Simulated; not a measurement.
Abridged output:

```
Relaxation: its limit of steps is 50 (relax.max_steps)
Pseudopotential: Fe, paw, valence charge 16
Pseudopotential: Si, paw, valence charge 4
Crystal: 8 atoms, lattice volume = 89.514 Å³
Basis set: ecut = 420 eV, 1771 PW (Γ), exchange–correlation on 60×60×64 points (8 copies of the dense FFT grid, shifted against one another)
Bands: 48, of which v1, the nominal top of the filled ones, is band 40 counted from 1 (39 counted from 0)
Symmetry: 1 space group operations
k-points: 666 of 1331 (time reversal used)
Functional: x = pbe(κ = 0.804, μ = 0.2195149727645171), c = pbe(β = 0.06672455060314922)
SCF iter   1: F=—  HF=-20469.222456 eV  |F-HF|=—  |Δ(HF+E_count)|=         —  Δρ=1.12e-2  dr2=3.27e-2  ethr=1.77e-3  ⟨swp⟩=6.4  Hψ=123003  notcnv=0  defer=20
SCF iter   2: F=—  HF=-20469.210084 eV  |F-HF|=—  |Δ(HF+E_count)|=   1.24e-2  Δρ=4.34e-3  dr2=7.01e-3  ethr=4.09e-5  ⟨swp⟩=2.1  Hψ=44727  notcnv=0  defer=512
SCF 1 converged in 9 iterations: F = -20469.208365 eV  dr2 = 3.28e-10
relax step   1: F+E_penalty+E_count = -20469.20836504 eV  Δ(F+E_penalty+E_count) = +0.000e0 eV  max|allowed force component| = 1.223e-1 eV/Å  Δτ_max = 0.0000 Å  (9 SCF iters, accepted)
Crystal: 8 atoms, lattice volume = 89.514 Å³
SCF iter   1: F=—  HF=-20469.210566 eV  |F-HF|=—  |Δ(HF+E_count)|=         —  Δρ=1.16e-3  dr2=7.58e-4  ethr=9.51e-7  ⟨swp⟩=2.4  Hψ=91217  notcnv=0  defer=643
SCF iter   2: F=—  HF=-20469.210490 eV  |F-HF|=—  |Δ(HF+E_count)|=   7.64e-5  Δρ=6.16e-4  dr2=2.70e-4  ethr=9.47e-7  ⟨swp⟩=1.0  Hψ=31322  notcnv=0  defer=643
SCF 2 converged in 8 iterations: F = -20469.210315 eV  dr2 = 1.49e-10
relax step   2: F+E_penalty+E_count = -20469.21031462 eV  Δ(F+E_penalty+E_count) = -1.950e-3 eV  max|allowed force component| = 7.684e-2 eV/Å  Δτ_max = 0.0055 Å  (8 SCF iters, accepted)
Crystal: 8 atoms, lattice volume = 89.514 Å³
SCF iter   1: F=—  HF=-20469.211781 eV  |F-HF|=—  |Δ(HF+E_count)|=         —  Δρ=1.59e-3  dr2=1.00e-3  ethr=1.87e-5  ⟨swp⟩=2.1  Hψ=63087  notcnv=0  defer=646
SCF iter   2: F=—  HF=-20469.211660 eV  |F-HF|=—  |Δ(HF+E_count)|=   1.21e-4  Δρ=8.49e-4  dr2=3.70e-4  ethr=1.25e-6  ⟨swp⟩=1.0  Hψ=37296  notcnv=0  defer=646
SCF 3 converged in 8 iterations: F = -20469.211456 eV  dr2 = 1.53e-10
relax step   3: F+E_penalty+E_count = -20469.21145646 eV  Δ(F+E_penalty+E_count) = -1.142e-3 eV  max|allowed force component| = 7.906e-3 eV/Å  Δτ_max = 0.0074 Å  (8 SCF iters, accepted)
Crystal: 8 atoms, lattice volume = 89.514 Å³
[...]
Fermi energy:    16.416714 eV
--- Forces (eV/Å), atoms counted from 1 ---
  atom   1  Fe     0.00090304    -0.00172572     0.00043695
  atom   2  Fe    -0.00041209    -0.00110788    -0.00050716
  atom   3  Fe    -0.00014834     0.00147765     0.00075059
  atom   4  Fe    -0.00033780     0.00132159    -0.00064148
  atom   5  Si    -0.00043811    -0.00065954     0.00019922
  atom   6  Si     0.00050348    -0.00080505    -0.00013833
  atom   7  Si    -0.00087327     0.00039852     0.00033281
  atom   8  Si     0.00080261     0.00109982    -0.00043068
--- Stress (GPa, compression-positive) ---
       -2.546974      -4.691224       0.725733
       -4.691225      -3.464476       1.777200
        0.725733       1.777200      -4.250613
  P = ⅓ Tr σ = -3.4207 GPa (-34.207 kbar)
--- Relaxed structure (4 steps of the walk, 4 accepted, 0 SCFs on fresh bases) ---
  atoms:
    - { symbol: Fe, position: [0.1352458083712516, 0.13553779080819933, 0.13472178170983237] }
    - { symbol: Fe, position: [0.6370654785931162, 0.36439931304833784, 0.8636903729230242] }
    - { symbol: Fe, position: [0.8636514610948612, 0.6351609561121717, 0.3635828792930483] }
    - { symbol: Fe, position: [0.36539664034514835, 0.8653890088852703, 0.634298934304446] }
    - { symbol: Si, position: [0.8411185762215454, 0.8395798209852222, 0.8413911184044514] }
    - { symbol: Si, position: [0.3397879244988199, 0.658689110825663, 0.1603054375674277] }
    - { symbol: Si, position: [0.15933870560218052, 0.3414634998253732, 0.6609726564725329] }
    - { symbol: Si, position: [0.6583954052730759, 0.15978049950976164, 0.34103681932523605] }
```

### Question
What was computed, and what are the main results?

### Answer
FeSi, 8 atoms in the cell, with PBE, PAW, 420 eV (without spin-orbit coupling). The last SCF converged to F = -20469.211479 eV, or -2558.6514 eV per atom, at a pressure of -3.42 GPa. The total energy compares only with runs of the same code, potentials and settings.

The cells carry an imposed strain or load. Whether these cells are dynamically stable was not tested. All final runs are without spin polarisation. The cell was made from FeSi (space group P2_13, No. 198; non-magnetic) by this change: strain tensor (xx, yy, zz, yz, xz, xy) = (+0.19, +0.63, +0.92, −0.63, −0.27, +1.62) %.

Keys are those of the program.
